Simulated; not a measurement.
Subject: the energy of one form of Si over another. The value is E(A) − E(B), in meV per atom.

A: Si (hypothetical open network of Si4 tetrahedra, T-carbon type, Fd-3m), 8 atoms in the cell, k-point mesh 6×6×6 on the run's own vectors.
```
Si
1.0
    0.00000     5.93738     5.93738
    5.93738     0.00000     5.93738
    5.93738     5.93738     0.00000
Si
8
Direct
  0.07032   0.07032   0.07032
  0.78905   0.07032   0.07032
  0.07032   0.07032   0.78905
  0.07032   0.78905   0.07032
  0.46095   0.17968   0.17968
  0.17968   0.17968   0.17968
  0.17968   0.17968   0.46095
  0.17968   0.46095   0.17968
```

B: Si (diamond, Fd-3m), 2 atoms in the cell, k-point mesh 10×10×10 on the run's own vectors.
```xyz
2
Lattice="0.0000 2.7350 2.7350 2.7350 0.0000 2.7350 2.7350 2.7350 0.0000" Properties=species:S:1:pos:R:3 pbc="T T T"
Si     4.1025     4.1025     4.1025
Si     2.7350     2.7350     2.7350
```

Computed with an electronic-structure code (plane waves, PAW), the program's default PAW set, cutoff 420 eV, 500 eV for r2SCAN. The structures are at rest with PBE; other levels are single points on them. HSE06 runs on coarser k-point meshes, mended by the PBE difference between the two meshes. Neutral cells; Fermi-Dirac smearing of at most 0.05 eV in the solids, energies taken to zero width. The lattices are those relaxed with PBE, so at other levels the solids can be strained, which adds to the spread. A dispersion term (D3(BJ), or D4 for r2SCAN) was computed beside these levels and is taken off wherever the name lacks it. No zero-point or thermal terms. No structure search was made; lower ones may exist. No phonons were computed, so the higher form may be unstable once its symmetry is let go.

Question: Estimate the value that HSE06 returns for this input.

Answer: 1131 meV/atom for A less B, so Si (diamond, Fd-3m) (B) lies lower.

Question: List the value at the remaining levels and say how far they part.

Answer: 
```
Method  value (meV/atom)  less HSE06
------  ----------------  ----------
PBE                 1022        -109
r2SCAN              1122          -9
```

The levels span 109 meV/atom, from PBE (1022) to HSE06 (1131).

The program is a quantum-chemistry and plane-wave code.
